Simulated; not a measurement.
Start from Mg₃Sb₂ (space group P-3m1, No. 164; a = 4.567 Å, c = 7.247 Å).

Structures relaxed with r2SCAN (PAW, no spin-orbit coupling).

Base:

Simulated powder pattern, Co Kα, λ = 1.79026 Å (kinematic, ideal powder, no thermal factors, no anomalous dispersion; the 10 strongest lines at most, above 2 %, up to 2θ = 90°):

```json
[
 {"2θ (°)": "26.16", "I/Imax (%)": "33", "hkl": "(100)"},
 {"2θ (°)": "28.60", "I/Imax (%)": "27", "hkl": "(002)"},
 {"2θ (°)": "29.88", "I/Imax (%)": "100", "hkl": "(011)"},
 {"2θ (°)": "39.15", "I/Imax (%)": "49", "hkl": "(012)"},
 {"2θ (°)": "46.16", "I/Imax (%)": "51", "hkl": "(110)"},
 {"2θ (°)": "51.47", "I/Imax (%)": "37", "hkl": "(103)"},
 {"2θ (°)": "55.21", "I/Imax (%)": "27", "hkl": "(112)"},
 {"2θ (°)": "55.96", "I/Imax (%)": "18", "hkl": "(201)"},
 {"2θ (°)": "75.38", "I/Imax (%)": "15", "hkl": "(121)"},
 {"2θ (°)": "89.53", "I/Imax (%)": "16", "hkl": "(213)"}
]
```

Now apply this change: full substitution Sb → Sn, then cell and atoms are relaxed.

**Question.** How do the reflections move or split?

**Answer.** 
Simulated powder pattern, Co Kα, λ = 1.79026 Å (kinematic, ideal powder, no thermal factors, no anomalous dispersion; the 10 strongest lines at most, above 2 %, up to 2θ = 90°):

```
2θ (°)  I/Imax (%)    hkl
------  ----------  -----
25.08           41  (100)
29.66          100  (011)
31.44           23  (002)
40.64           64  (012)
44.19           65  (110)
54.12           19  (201)
54.88           22  (103)
55.23           29  (112)
61.58           19  (202)
78.87           19  (122)
```

The indices refer to each structure's own conventional cell; one index is shown for lines that coincide.

Stability against distortions was not tested. As relaxed here, Mg3Sn2 is a hypothetical phase, not in the database extracts checked.
